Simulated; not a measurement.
A computed series for MgSe: response to strain

Base system: MgSe in the rock salt structure (space group Fm-3m, No. 225; a = 5.5083 Å). Axes: x, y, z lie along the cube axes.

Strains are applied to the cell and any free atomic positions relax.

Computed with plane-wave PAW DFT at the PBE level (unnamed code 420 eV), no spin-orbit coupling, earlier PAW set.

Candidates:
(a) isotropic strain −4.33 %
(b) uniaxial strain ε_yy = +3.05 %
(c) tensor shear ε_yz = −3.66 %

Before the change:

The band gap is 1.77 eV.

Q: Order them by band gap, lowest first.

A: (c) tensor shear ε_yz = −3.66 % (1.28 eV), (b) uniaxial strain ε_yy = +3.05 % (1.59 eV), (a) isotropic strain −4.33 % (1.99 eV)

Whether these cells are dynamically stable was not tested.
